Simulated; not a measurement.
Starting structure for a constructed model of the (0001) surface of 4H silicon carbide, Si-terminated, (√3x√3)R30° Al adatom at H3 (bottom of the slab: 3 H on 3 bottom sites).

```yaml
crystal:
  lattice:
    - [4.64113, 2.67956, 0.00000]
    - [-4.64113, 2.67956, 0.00000]
    - [0.00000, 0.00000, 27.00000]
  atoms:
    - { symbol: C, position: [0.00000, 0.00000, 0.33828] }
    - { symbol: C, position: [0.33333, 0.66667, 0.33828] }
    - { symbol: C, position: [0.66667, 0.33333, 0.33828] }
    - { symbol: Si, position: [0.00000, 0.33333, 0.36176] }
    - { symbol: Si, position: [0.33333, 0.00000, 0.36176] }
    - { symbol: Si, position: [0.66667, 0.66667, 0.36176] }
    - { symbol: C, position: [0.00000, 0.33333, 0.43231] }
    - { symbol: C, position: [0.33333, 0.00000, 0.43231] }
    - { symbol: C, position: [0.66667, 0.66667, 0.43231] }
    - { symbol: Si, position: [0.00000, 0.00000, 0.45553] }
    - { symbol: Si, position: [0.33333, 0.66667, 0.45553] }
    - { symbol: Si, position: [0.66667, 0.33333, 0.45553] }
    - { symbol: C, position: [0.00000, 0.00000, 0.52585] }
    - { symbol: C, position: [0.33333, 0.66667, 0.52585] }
    - { symbol: C, position: [0.66667, 0.33333, 0.52585] }
    - { symbol: Si, position: [0.00000, 0.66667, 0.54934] }
    - { symbol: Si, position: [0.33333, 0.33333, 0.54934] }
    - { symbol: Si, position: [0.66667, 0.00000, 0.54934] }
    - { symbol: C, position: [0.00000, 0.66667, 0.61989] }
    - { symbol: C, position: [0.33333, 0.33333, 0.61989] }
    - { symbol: C, position: [0.66667, 0.00000, 0.61989] }
    - { symbol: Si, position: [0.00000, 0.00000, 0.64311] }
    - { symbol: Si, position: [0.33333, 0.66667, 0.64311] }
    - { symbol: Si, position: [0.66667, 0.33333, 0.64311] }
    - { symbol: H, position: [0.00000, 0.00000, 0.29642] }
    - { symbol: H, position: [0.33333, 0.66667, 0.29642] }
    - { symbol: H, position: [0.66667, 0.33333, 0.29642] }
    - { symbol: Al, position: [0.00000, 0.33333, 0.70358] }
```

The numbers are results of PBE (plane waves to 420 eV, PAW), not measurements.

Set-up: 28 atoms, 11.0 Å thick at the start with caps and adatoms (thin: gaps and levels are the slab's own); mesh 6x6x1; 0.025 eV smearing; dipole correction on; 6 atoms held, the rest relaxed; symmetry of the start imposed; no spin, no spin-orbit, no U. Held atoms (counted from 1): 1, 2, 3, 4, 5, 6.

### Question
Which atoms move most when this structure relaxes, how far, and what energy is gained?

### Answer
the energy falls by 0.17 eV. In PBE it lies 0.21 eV a 1x1 cell over the lowest computed structure of the same composition ((√3x√3)R30° Al adatom at T4). Moves over a fifth of the largest (Å, atoms counted from 1):

```csv
atom,Δx,Δy,Δz
Al28,0.00,0.00,0.17
```

Path of the relaxation:

```json
[
 {"step": "1", "E − E_final (eV)": "0.165"},
 {"step": "2", "E − E_final (eV)": "0.012"},
 {"step": "3", "E − E_final (eV)": "0.000"},
 {"step": "4", "E − E_final (eV)": "0.000"},
 {"step": "5", "E − E_final (eV)": "0.000"}
]
```
